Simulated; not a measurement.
**MoTe2, response to strain**

The parent structure is MoTe2 in the 2H-MoS2 type structure (space group P6_3/mmc, No. 194; a = 3.5421 Å, c = 14.1819 Å; layered, stacked along the Cartesian z axis). Axes: x lies along a and z along c of the hexagonal cell.

Strains are applied to the cell and any free atomic positions relax.

Level of theory: r2SCAN+rVV10/PAW, no SOC.

Notes on the quantities. energy relative to the base: free energy F; pressure: mean of the normal stresses, compression positive.

```tsv
change	energy relative to the base	pressure	smallest direct gap	volume per atom	gap character
base	0 meV/atom	0.00 GPa	1.08 eV	25.68 Å³	indirect, Γ → K–Γ (40 % along)
isotropic strain −2.54 %	+23 meV/atom	4.24 GPa	1.13 eV	23.78 Å³	indirect, K → K–Γ (44 % along)
isotropic strain −1.26 %	+5.4 meV/atom	1.88 GPa	1.17 eV	24.72 Å³	–
isotropic strain −0.62 %	+1.3 meV/atom	0.88 GPa	1.13 eV	25.21 Å³	indirect, Γ → K–Γ (40 % along)
tensor shear ε_xy = +1.35 %	+2.8 meV/atom	0.04 GPa	–	25.68 Å³	indirect, Γ → k = (0.182, -0.364, 0) in the run's primitive reciprocal basis
tensor shear ε_yz = −0.45 %	+0.1 meV/atom	0.00 GPa	1.08 eV	25.68 Å³	indirect, Γ → Γ–C (60 % along)
```

Spin-orbit coupling, missing from the scalar runs, can matter with Te. No phonon test of stability was made. Labels are those of the standard path for the cell's own space group.
